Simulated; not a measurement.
The complex Mo vacancy + Rh on the Mo site in bcc Mo (the Mo site; Mo 2.74 Å away) and its isolated parts, neutral cells.

Calculation: PBE, PAW (plane waves to 420 eV). Details: 54-site cell; 4×4×4 shifted k-points; finite-size errors of tenths of an eV; the relaxation kept the symmetry of the starting site.

| defect | charge | E_f, elements as references (eV) |
|---|---|---|
| Mo vacancy | 0 | 2.96 |
| Rh on the Mo site | 0 | 0.45 |

Task: Is the complex bound, and by how much?

Result: The complex has E_f = 3.00 eV: 2.96 + 0.45 − (3.00) = 0.41 eV, bound.
